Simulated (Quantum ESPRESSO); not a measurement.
## Several settings converged on Mo2N (Imm2, 6 atoms in the cell)

```xyz
6
Lattice="-2.1342 2.1342 3.9870 2.1342 -2.1342 3.9870 2.1342 2.1342 -3.9870" Properties=species:S:1:pos:R:3 pbc="T T T"
Mo     0.0000     2.1342     3.9330
Mo     0.0000     0.0000     1.8895
Mo     0.0000     0.0000     6.0845
Mo     0.0000     2.1342     0.1040
N      2.1342     0.0000     1.9935
N      0.0000     0.0000     3.9870
```

Base method: PBEsol, GBRV 1.5 ultrasoft (PBESOL) pseudopotentials (plane waves; Quantum ESPRESSO).

Base settings: ecutwfc = 40 Ry; ecutrho = 320 Ry; occupations = smearing; smearing = gauss; degauss = 0.0073499 Ry; potentials = {Mo: mo_pbesol_v1.uspp.F.UPF, N: n_pbesol_v1.2.uspp.F.UPF}; K_POINTS = automatic 5 5 5 0 0 0; conv_thr = 1e-11 Ry.

The count of work is k-points × plane waves × bands × iterations; it is no time. Core times come from one kind of shared machine, to one figure; runs under 30 s give none.

**The k-point mesh**

The second cell is the first with its lattice scaled by 0.98.

Only quantities that move along the ladder and can be compared are tabulated.

| K_POINTS | free energy less the last step's (meV/atom) | energy of the compressed cell less the first (meV/atom) | pressure (GPa) | largest difference of a force vector from the last step's (eV/Å) | count of work / last | core time / last (rough) |
|---|---|---|---|---|---|---|
| automatic 2 2 2 0 0 0 | 206.51 | 12.25 | -7.20 | 0.470 | 0.12 | 0.2 |
| automatic 4 4 4 0 0 0 | 18.75 | 3.03 | -9.22 | 0.028 | 0.39 | 0.4 |
| automatic 5 5 5 0 0 0 | -3.59 | 0.83 | -9.67 | 0.152 | 0.55 | 0.7 |
| automatic 6 6 6 0 0 0 | 0.00 | 1.00 | -9.63 | 0.000 | 1.0 | 1 |

Coarsest K_POINTS that holds the forces within 0.02 eV/Å: not settled: the last two steps still differ by 0.15 eV/Å, over half the tolerance, so the ladder does not show it.

Coarsest K_POINTS that holds the free energy within 5 meV/atom: not settled: the last two steps still differ by 3.6 meV/atom, over half the tolerance, so the ladder does not show it.

Coarsest K_POINTS that holds the pressure within 0.1 GPa of the last step, with all finer ones: automatic 5 5 5 0 0 0; the step before is off by 0.41 GPa.

**The number of bands**

The mesh stays at the base's, so the ladder's end is converged at best in this setting alone.

Only quantities that move along the ladder and can be compared are tabulated.

| nbnd | free energy less the last step's (meV/atom) | pressure (GPa) | largest difference of a force vector from the last step's (eV/Å) | core time / last (rough) |
|---|---|---|---|---|
| 33 | 27.94 | -9.26 | 0.189 | 1 |
| 34 | 1.20 | -9.66 | 0.001 | 1 |
| 35 | 0.00 | -9.67 | 0.000 | 1.0 |
| 65 | 0.00 | -9.67 | 0.000 | 1 |

Coarsest nbnd that holds the free energy within 1 meV/atom of the last step, with all finer ones: 35; the step before is off by 1.2 meV/atom.

Coarsest nbnd that holds the forces within 0.02 eV/Å of the last step, with all finer ones: 34; the step before is off by 0.19 eV/Å.

Coarsest nbnd that holds the pressure within 0.2 GPa of the last step, with all finer ones: 34; the step before is off by 0.41 GPa.

On the base run: the starting cell comes from a database of computed structures (which also holds hypothetical and non-ambient phases and stackings), without a prior relaxation at this level. Its lattice was rescaled by up to half a per cent. One atom was moved a little off its site on purpose. Spin polarisation is off. In the base run, with a pressure of about -10 GPa the cell is away from its equilibrium volume at this level.
